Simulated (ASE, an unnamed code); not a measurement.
A thermal frame of ZnSiP2 (chalcopyrite), cell Zn16Si16P32, begun in the crystal structure [in the CHGNet run: it stayed crystalline; mean temperature 292 K (target 300 K); density 3.30 g/cm³, volume +3 % from the start crystal's], from MD with the machine-learned potential CHGNet 0.3.0 in ASE at 300 K. Calculation: PBE (plane waves, PAW; the unnamed code).

```json
{
  "plane_wave_cutoff": "420 eV",
  "k-points": "Γ only",
  "Fermi-Dirac width": "0.026 eV",
  "spin": "not polarised; no spin-orbit coupling"
}
```

A check of the k-sampling: on the last frame of the same run a denser mesh moved the PBE forces by 0.069 eV/Å rms, the static pressure by -0.48 GPa and the free energy by -68 meV/atom. CHGNet's forces on these frames are only 0.44 times the DFT ones, so the atoms are displaced more than DFT's own dynamics would at this temperature.

```
CELL_PARAMETERS angstrom
     10.88721     0.00000     0.00000
      0.00000    10.88581     0.00000
      0.00000     0.00000    10.56713
ATOMIC_POSITIONS crystal
  Zn 0.99452 0.97918 0.99163
  Zn 0.99792 0.23314 0.24238
  Si 0.26020 0.23630 0.99610
  Si 0.23326 0.97658 0.24816
  P  0.35652 0.37254 0.11402
  P  0.12159 0.35986 0.38204
  P  0.13378 0.10730 0.11620
  P  0.36832 0.09100 0.37223
  Zn 0.24279 0.22107 0.52403
  Zn 0.26566 0.96924 0.76086
  Si 0.98991 0.98696 0.50130
  Si 0.99792 0.22028 0.73048
  P  0.12554 0.08717 0.62710
  P  0.38021 0.12738 0.87895
  P  0.37660 0.36895 0.63650
  P  0.12669 0.32948 0.86474
  Zn 0.00704 0.49281 0.99775
  Zn 0.97495 0.73369 0.24707
  Si 0.24364 0.74886 0.98215
  Si 0.24060 0.50354 0.25087
  P  0.35257 0.86049 0.11784
  P  0.10884 0.86144 0.37422
  P  0.13692 0.62530 0.11249
  P  0.37254 0.61701 0.38144
  Zn 0.22305 0.72541 0.51321
  Zn 0.24617 0.49797 0.75269
  Si 0.98912 0.46520 0.49991
  Si 0.98970 0.73192 0.74410
  P  0.09873 0.58815 0.63098
  P  0.38032 0.62002 0.87250
  P  0.37560 0.84154 0.62042
  P  0.12003 0.84675 0.85479
  Zn 0.50187 0.98080 0.98987
  Zn 0.50250 0.24115 0.23520
  Si 0.74404 0.22423 0.99803
  Si 0.74946 0.00571 0.25004
  P  0.87404 0.35744 0.11468
  P  0.62772 0.36598 0.37947
  P  0.62096 0.10827 0.11034
  P  0.87383 0.10842 0.36004
  Zn 0.73313 0.22415 0.49623
  Zn 0.75999 0.97696 0.76097
  Si 0.49417 0.96818 0.49084
  Si 0.49913 0.24311 0.73542
  P  0.60175 0.09616 0.60915
  P  0.86644 0.12249 0.86529
  P  0.85704 0.34127 0.61981
  P  0.61906 0.35932 0.87145
  Zn 0.49777 0.49997 0.01384
  Zn 0.48143 0.74421 0.26330
  Si 0.75015 0.72686 0.01195
  Si 0.74635 0.47341 0.24939
  P  0.85589 0.87015 0.11154
  P  0.63529 0.86987 0.36541
  P  0.62353 0.61686 0.14536
  P  0.87826 0.58336 0.36389
  Zn 0.75641 0.72905 0.47292
  Zn 0.73832 0.47547 0.75453
  Si 0.49637 0.49098 0.48715
  Si 0.51044 0.72854 0.73386
  P  0.62784 0.61350 0.61693
  P  0.87590 0.61789 0.88184
  P  0.88497 0.85509 0.61625
  P  0.63273 0.84977 0.87980
```

Q: Give the forces on all atoms (eV/Å), the Kohn-Sham gap at the supercell's Γ point.

A: 
```csv
atom,Fx Fy Fz
Zn1,0.381 0.578 -0.431
Zn2,0.766 0.324 -0.294
Si3,-1.783 -0.211 0.310
Si4,0.682 0.509 0.067
P5,0.144 0.202 1.481
P6,0.754 0.445 -0.650
P7,-0.084 0.107 0.011
P8,-0.004 0.039 -0.257
Zn9,1.028 0.929 -1.140
Zn10,0.277 0.681 -0.207
Si11,1.019 -0.270 -1.096
Si12,-0.035 0.515 0.964
P13,-1.601 0.216 0.314
P14,0.970 -0.893 -1.405
P15,0.123 0.329 -1.905
P16,-0.395 1.209 -0.008
Zn17,0.409 -0.780 -0.255
Zn18,0.761 0.478 -0.565
Si19,1.010 -1.436 0.430
Si20,0.364 -1.118 -0.056
P21,0.594 0.491 0.180
P22,-0.259 0.111 0.154
P23,-0.755 -0.333 0.695
P24,-1.446 -1.154 0.012
Zn25,0.113 0.044 -0.388
Zn26,0.050 -0.782 0.696
Si27,-0.544 -0.047 0.084
Si28,0.289 -0.779 0.000
P29,-0.561 0.858 -0.172
P30,-0.157 0.918 -0.210
P31,0.831 0.600 -0.134
P32,-0.489 0.533 0.631
Zn33,-0.706 -0.407 0.043
Zn34,-0.743 0.113 0.439
Si35,0.417 2.138 -0.906
Si36,-1.288 -2.066 -1.794
P37,-1.473 -0.041 0.135
P38,-1.205 0.072 -0.729
P39,0.745 0.045 1.347
P40,0.733 0.446 2.083
Zn41,0.168 -0.759 -0.277
Zn42,-0.592 -0.222 -0.895
Si43,-0.653 0.190 -0.266
Si44,0.347 -1.009 1.062
P45,0.376 0.496 1.434
P46,0.910 -0.449 0.268
P47,2.056 0.622 0.327
P48,-0.514 -1.527 1.197
Zn49,0.126 -0.295 -0.648
Zn50,0.782 0.790 -1.051
Si51,-0.843 0.300 -0.642
Si52,0.299 0.299 -0.884
P53,0.085 -0.061 1.482
P54,-0.726 0.436 0.073
P55,0.999 -0.518 -0.349
P56,-0.129 0.184 0.433
Zn57,0.187 -0.038 0.656
Zn58,1.039 0.969 -0.519
Si59,0.367 -0.495 1.609
Si60,-0.678 0.767 1.732
P61,-0.124 -0.981 -1.001
P62,-0.596 -0.022 -0.596
P63,-1.190 -0.057 0.095
P64,-0.626 -1.227 -0.714
```
Kohn-Sham gap at the supercell's Γ point: 1.15 eV
